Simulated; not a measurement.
A Cl-capped Si nanowire along [110], 8 atoms a period besides the caps, off equilibrium:

```xyz
16
Lattice="18.5000 0.0000 0.0000 0.0000 20.5000 0.0000 0.0000 0.0000 3.8679" Properties=species:S:1:pos:R:3 pbc="T T T"
Si     7.3161     9.5663     0.0000
Si     7.3161    10.9337     1.9339
Si     9.2500     6.8313     1.9339
Si     9.2500     8.1988     0.0000
Si     9.2500    12.3013     1.9339
Si     9.2500    13.6687     0.0000
Si    11.1839     9.5663     0.0000
Si    11.1839    10.9337     1.9339
Cl     5.5801     8.3387     3.8679
Cl     5.5801    12.1613     1.9339
Cl     7.5141     5.6037     1.9339
Cl    10.9860     5.6037     1.9339
Cl     7.5141    14.8963     0.0000
Cl    10.9860    14.8963     0.0000
Cl    12.9199     8.3387     3.8679
Cl    12.9199    12.1613     1.9339
```

Computed with PBE (plane waves to 420 eV, PAW). Mesh 1×1×8. No spin polarisation. It repeats along c; a and b span vacuum. An idealised model, cut from the bulk lattice. Fermi–Dirac width 0.02 eV.

What forces act on the atoms (eV/Å, in the order given)?


```
atom      Fx      Fy     Fz
----  ------  ------  -----
Si1   -0.650  -0.328  0.000
Si2   -0.650   0.328  0.000
Si3    0.000  -0.919  0.000
Si4    0.000  -0.232  0.000
Si5    0.000   0.232  0.000
Si6    0.000   0.919  0.000
Si7    0.650  -0.328  0.000
Si8    0.650   0.328  0.000
Cl9    0.622   0.523  0.000
Cl10   0.622  -0.523  0.000
Cl11   0.873   0.539  0.000
Cl12  -0.873   0.539  0.000
Cl13   0.873  -0.539  0.000
Cl14  -0.873  -0.539  0.000
Cl15  -0.622   0.523  0.000
Cl16  -0.622  -0.523  0.000
```
